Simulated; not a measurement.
A computed series for KMgF3: response to strain

Take KMgF₃ in the cubic perovskite structure (space group Pm-3m, No. 221; a = 4.054 Å) as the base. Axes: x, y, z lie along the cube axes.

Strains are applied to the cell and any free atomic positions relax; under biaxial strain the out-of-plane vector relaxes too.

All numbers come from PBE, no SOC.

```json
[
 {"biaxial strain, plane normal [111], relaxed out of plane (%)": "0", "out-of-plane strain (%)": "0.00"},
 {"biaxial strain, plane normal [111], relaxed out of plane (%)": "0.5", "out-of-plane strain (%)": "-0.28"},
 {"biaxial strain, plane normal [111], relaxed out of plane (%)": "1", "out-of-plane strain (%)": "-0.57"},
 {"biaxial strain, plane normal [111], relaxed out of plane (%)": "1.5", "out-of-plane strain (%)": "-0.86"},
 {"biaxial strain, plane normal [111], relaxed out of plane (%)": "2", "out-of-plane strain (%)": "?"},
 {"biaxial strain, plane normal [111], relaxed out of plane (%)": "2.5", "out-of-plane strain (%)": "-1.40"}
]
```

Question: Fit ε⊥ = −νε + γε² (strains in %) to the rows shown and predict the withheld row.

Answer: Least squares on the printed values gives ν = 0.58 (the biaxial Poisson response) and γ = 0.008 (largest residual 0.01 %); this predicts -1.13 %, and the run gives -1.13 %, in agreement.

No phonon test of stability was made.
